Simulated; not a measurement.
The reference is RbBr in the rock salt structure (space group Fm-3m, No. 225; a = 6.843 Å). Axes: x, y, z lie along the cube axes.

Structures relaxed with PBEsol, spin-orbit coupling left out.

Base:

Simulated powder pattern, Co Kα, λ = 1.79026 Å (kinematic, ideal powder, no thermal factors, no anomalous dispersion; the 14 strongest lines at most, above 2 %, up to 2θ = 90°):

```tsv
2θ (°)	I/Imax (%)	hkl
30.33	100	(200)
43.43	75	(220)
53.89	27	(222)
63.10	12	(400)
71.60	35	(420)
79.70	26	(422)
```

Now apply this change: tensile biaxial strain of 1.00 % in the plane normal to [001], as in epitaxy on a mismatched substrate; the out-of-plane cell vector and the atoms relax.

### Question
Where do the lines fall after the change?

### Answer

Simulated powder pattern, Co Kα, λ = 1.79026 Å (kinematic, ideal powder, no thermal factors, no anomalous dispersion; the 14 strongest lines at most, above 2 %, up to 2θ = 90°):

```json
[
 {"2θ (°)": "30.02", "I/Imax (%)": "100", "hkl": "(200)"},
 {"2θ (°)": "30.40", "I/Imax (%)": "48", "hkl": "(002)"},
 {"2θ (°)": "42.98", "I/Imax (%)": "38", "hkl": "(220)"},
 {"2θ (°)": "43.25", "I/Imax (%)": "74", "hkl": "(202)"},
 {"2θ (°)": "53.55", "I/Imax (%)": "40", "hkl": "(222)"},
 {"2θ (°)": "62.40", "I/Imax (%)": "13", "hkl": "(400)"},
 {"2θ (°)": "63.26", "I/Imax (%)": "6.0", "hkl": "(004)"},
 {"2θ (°)": "70.79", "I/Imax (%)": "17", "hkl": "(420)"},
 {"2θ (°)": "70.99", "I/Imax (%)": "17", "hkl": "(402)"},
 {"2θ (°)": "71.59", "I/Imax (%)": "17", "hkl": "(204)"},
 {"2θ (°)": "78.95", "I/Imax (%)": "26", "hkl": "(422)"},
 {"2θ (°)": "79.54", "I/Imax (%)": "13", "hkl": "(224)"}
]
```

The indices refer to the base's conventional cell; one index is shown for lines that coincide. The space group is now I4/mmm (No. 139).

Whether these cells are dynamically stable was not tested.
